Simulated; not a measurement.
Base system: Rh in the fcc (Cu type) structure (space group Fm-3m, No. 225; a = 3.832 Å; relaxed with 0.1 eV smearing). Axes: x, y, z lie along the cube axes.

Computed with an electronic-structure code, PBE, PAW, cutoff 420 eV, no spin-orbit coupling, earlier PAW set.

A first run, uniaxial strain ε_zz = −1.27 %, gives secant values C11 ≈ 420 GPa and C12 ≈ 190 GPa from its stress. A second run applies uniaxial stress, 2 GPa compression along z.

**Question.** What does linear elasticity predict for Young's modulus in the second run, and what does the run give?

**Answer.** Linear elasticity: (C11 − C12)(C11 + 2 C12)/(C11 + C12) = 300 GPa. The run gives 300 GPa; any difference comes from nonlinear terms at these strains and numerical noise.

Stability under load was not tested beyond the relaxation. All final runs are without spin polarisation.
